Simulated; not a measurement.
Step 2 of the relaxation of Ru on the Ti site in rock-salt TiN, charge 0: positions (Å) and forces (eV/Å). Level of theory: PBE, PAW (plane waves to 420 eV). 4×4×4 shifted k-points, no spin polarisation. The relaxation began from host sites. No random moves were made, so the site's symmetry is held.

```
64
Lattice="8.4938 0.0000 0.0000 0.0000 8.4938 0.0000 0.0000 0.0000 8.4938" Properties=species:S:1:pos:R:3:forces:R:3 pbc="T T T"
Ru     0.0000     0.0000     0.0000    0.0000    0.0000    0.0000
Ti     0.0000     2.1287     2.1287    0.0000    0.0967    0.0967
Ti     2.1287     0.0000     2.1287    0.0967    0.0000    0.0967
Ti     2.1287     2.1287     0.0000    0.0967    0.0967    0.0000
N      0.0000     0.0000     2.1398    0.0000    0.0000    0.1692
N      0.0000     2.1398     0.0000    0.0000    0.1692    0.0000
N      2.1398     0.0000     0.0000    0.1692    0.0000    0.0000
N      2.1243     2.1243     2.1243    0.0016    0.0016    0.0016
Ti     0.0000     0.0000     4.2469    0.0000    0.0000    0.0000
Ti     0.0000     2.1287     6.3651    0.0000    0.0967   -0.0967
Ti     2.1287     0.0000     6.3651    0.0967    0.0000   -0.0967
Ti     2.1208     2.1208     4.2469   -0.0438   -0.0438    0.0000
N      0.0000     0.0000     6.3540    0.0000    0.0000   -0.1692
N      0.0000     2.1197     4.2469    0.0000   -0.0521    0.0000
N      2.1197     0.0000     4.2469   -0.0521    0.0000    0.0000
N      2.1243     2.1243     6.3695    0.0016    0.0016   -0.0016
Ti     0.0000     4.2469     0.0000    0.0000    0.0000    0.0000
Ti     0.0000     6.3651     2.1287    0.0000   -0.0967    0.0967
Ti     2.1208     4.2469     2.1208   -0.0438    0.0000   -0.0438
Ti     2.1287     6.3651     0.0000    0.0967   -0.0967    0.0000
N      0.0000     4.2469     2.1197    0.0000    0.0000   -0.0521
N      0.0000     6.3540     0.0000    0.0000   -0.1692    0.0000
N      2.1197     4.2469     0.0000   -0.0521    0.0000    0.0000
N      2.1243     6.3695     2.1243    0.0016   -0.0016    0.0016
Ti     0.0000     4.2469     4.2469    0.0000    0.0000    0.0000
Ti     0.0000     6.3651     6.3651    0.0000   -0.0967   -0.0967
Ti     2.1208     4.2469     6.3730   -0.0438    0.0000    0.0438
Ti     2.1208     6.3730     4.2469   -0.0438    0.0438    0.0000
N      0.0000     4.2469     6.3741    0.0000    0.0000    0.0521
N      0.0000     6.3741     4.2469    0.0000    0.0521    0.0000
N      2.1219     4.2469     4.2469   -0.0061    0.0000    0.0000
N      2.1243     6.3695     6.3695    0.0016   -0.0016   -0.0016
Ti     4.2469     0.0000     0.0000    0.0000    0.0000    0.0000
Ti     4.2469     2.1208     2.1208    0.0000   -0.0438   -0.0438
Ti     6.3651     0.0000     2.1287   -0.0967    0.0000    0.0967
Ti     6.3651     2.1287     0.0000   -0.0967    0.0967    0.0000
N      4.2469     0.0000     2.1197    0.0000    0.0000   -0.0521
N      4.2469     2.1197     0.0000    0.0000   -0.0521    0.0000
N      6.3540     0.0000     0.0000   -0.1692    0.0000    0.0000
N      6.3695     2.1243     2.1243   -0.0016    0.0016    0.0016
Ti     4.2469     0.0000     4.2469    0.0000    0.0000    0.0000
Ti     4.2469     2.1208     6.3730    0.0000   -0.0438    0.0438
Ti     6.3651     0.0000     6.3651   -0.0967    0.0000   -0.0967
Ti     6.3730     2.1208     4.2469    0.0438   -0.0438    0.0000
N      4.2469     0.0000     6.3741    0.0000    0.0000    0.0521
N      4.2469     2.1219     4.2469    0.0000   -0.0061    0.0000
N      6.3741     0.0000     4.2469    0.0521    0.0000    0.0000
N      6.3695     2.1243     6.3695   -0.0016    0.0016   -0.0016
Ti     4.2469     4.2469     0.0000    0.0000    0.0000    0.0000
Ti     4.2469     6.3730     2.1208    0.0000    0.0438   -0.0438
Ti     6.3730     4.2469     2.1208    0.0438    0.0000   -0.0438
Ti     6.3651     6.3651     0.0000   -0.0967   -0.0967    0.0000
N      4.2469     4.2469     2.1219    0.0000    0.0000   -0.0061
N      4.2469     6.3741     0.0000    0.0000    0.0521    0.0000
N      6.3741     4.2469     0.0000    0.0521    0.0000    0.0000
N      6.3695     6.3695     2.1243   -0.0016   -0.0016    0.0016
Ti     4.2469     4.2469     4.2469    0.0000    0.0000    0.0000
Ti     4.2469     6.3730     6.3730    0.0000    0.0438    0.0438
Ti     6.3730     4.2469     6.3730    0.0438    0.0000    0.0438
Ti     6.3730     6.3730     4.2469    0.0438    0.0438    0.0000
N      4.2469     4.2469     6.3719    0.0000    0.0000    0.0061
N      4.2469     6.3719     4.2469    0.0000    0.0061    0.0000
N      6.3719     4.2469     4.2469    0.0061    0.0000    0.0000
N      6.3695     6.3695     6.3695   -0.0016   -0.0016   -0.0016
```

The cell's energy here lies 0.017 eV above the relaxed end, reached after 4 steps.
